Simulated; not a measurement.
```yaml
crystal:
  lattice:
    - [3.89359, 0.00018, -0.07051]
    - [0.00017, 3.89418, 0.01923]
    - [0.48338, -1.48889, 26.87622]
  atoms:
    - { symbol: Ga, position: [0.97175, 0.06139, 0.14726] }
    - { symbol: Ga, position: [0.46246, 0.52668, 0.04528] }
    - { symbol: Ga, position: [0.97046, 0.13281, 0.35219] }
    - { symbol: Ga, position: [0.47108, 0.59756, 0.24983] }
    - { symbol: Ga, position: [0.85143, 0.19506, 0.55737] }
    - { symbol: Ga, position: [0.47490, 0.66848, 0.45459] }
    - { symbol: P, position: [0.96395, 0.54278, 0.09459] }
    - { symbol: P, position: [0.97131, 0.61453, 0.30042] }
    - { symbol: P, position: [0.47193, 0.07919, 0.19796] }
    - { symbol: P, position: [0.97271, 0.68197, 0.50605] }
    - { symbol: P, position: [0.47014, 0.15015, 0.40284] }
    - { symbol: As, position: [0.57495, 0.41984, 0.75292] }
    - { symbol: As, position: [0.08638, 0.86786, 0.64653] }
    - { symbol: As, position: [0.60810, 0.49237, 0.95750] }
    - { symbol: As, position: [0.07689, 0.95513, 0.85372] }
    - { symbol: Sc, position: [0.07353, 0.92195, 0.75100] }
    - { symbol: Sc, position: [0.58224, 0.36729, 0.65383] }
    - { symbol: Sc, position: [0.10734, 0.99016, 0.95159] }
    - { symbol: Sc, position: [0.57316, 0.45477, 0.85242] }
```

The first 11 atoms are the substrate (GaP-zb), the rest the film (ScAs-rs).

Methods: PBE (plane waves to 420 eV, PAW); r2SCAN (plane waves to 500 eV, PAW). Geometries and values that name no level are of the first. Spin–orbit coupling is left out; the runs are not spin-polarised; PBE gaps are too small against experiment. Its k-point mesh 8×8×1, Fermi–Dirac width 0.05 eV.

Question: Describe the bonding at the interfaces and give the barriers.

Answer: A periodic stack without vacuum, rock-salt ScAs (0 0 1) on zinc-blende GaP (0 0 1) (film strained to the substrate, faces as cut): substrate slab Ga6P5, film As4Sc4, surface cells [[1, 0], [1, 1]] and [[1, 0], [1, 1]], film strained by +0.4 and +0.4 %, faces Ga/Ga and AsSc/AsSc as cut (like faces can put a slab off its formula).
| Quantity | Result |
|---|---|
| interface area | 15.2 Å² |
| period | 26.89 Å |
| gaps between the outermost planes at the two interfaces | 2.40 and 2.36 Å |
| Ga–Sc contacts across the interfaces within 1.22 times the sum of covalent radii | 3, mean 3.26 Å |
| As–Ga contacts across the interfaces within 1.22 times the sum of covalent radii | 2, mean 2.67 Å |
| hole barrier (PBE, at the middle of a substrate layer that carries a field) | 0.66 eV |
| electron barrier (PBE, at the middle of a substrate layer that carries a field) | 0.92 eV |
| hole barrier (r2SCAN on the PBE geometry, at the middle of a substrate layer that carries a field) | 0.79 eV |
| electron barrier (r2SCAN on the PBE geometry, at the middle of a substrate layer that carries a field) | 1.10 eV |
| slope of the mean potential energy in the substrate | +6.9 MV/cm × e |
